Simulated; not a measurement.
Results of HSE06 (PAW) for ZnInNO (model structure, started from the AlSiCN type, P3m1, No. 156, 4 atoms in the cell).

Run with plane-wave cutoff 460 eV, 9×9×6 k mesh (along the axes of the cell as run), Fermi–Dirac smearing 0.05 eV, scalar-relativistic PAW data made under PBE.

Cell (relaxed with PBEsol):

```cif
data_InNOZn
_chemical_formula_sum 'In1 Zn1 O1 N1'
_space_group_name_H-M_alt 'P3m1'
_space_group_IT_number 156
_space_group_name_Hall 'P 3 -2"'
_cell_length_a 3.43880
_cell_length_b 3.43880
_cell_length_c 5.39625
_cell_angle_alpha 90.000
_cell_angle_beta 90.000
_cell_angle_gamma 120.000
loop_
_atom_site_label
_atom_site_type_symbol
_atom_site_symmetry_multiplicity
_atom_site_Wyckoff_symbol
_atom_site_fract_x
_atom_site_fract_y
_atom_site_fract_z
_atom_site_occupancy
In1 In 1 b 0.33333 0.66667 0.51024 1
Zn1 Zn 1 c 0.66667 0.33333 0.99675 1
O1 O 1 b 0.33333 0.66667 0.11093 1
N1 N 1 c 0.66667 0.33333 0.63207 1
```

### Question
Give the computed band gap.

### Answer

- band gap = 1.08 eV (on the SCF k mesh)

Note: PBE has no gap here, and a hybrid on a coarse mesh can open a false one; the relaxation could raise the start's symmetry but not lower it, so the cell can be a saddle point; cell and atoms aren't relaxed at this level (largest force component 0.30 eV/Å, pressure 0.8 GPa).

Spin–orbit coupling is not included.

The computed numbers hold no vibrational or temperature effects.

A model structure was made by putting elements into a prototype or built by hand; it is no filed structure, need not be a known phase, and can be a saddle point held by its symmetry.
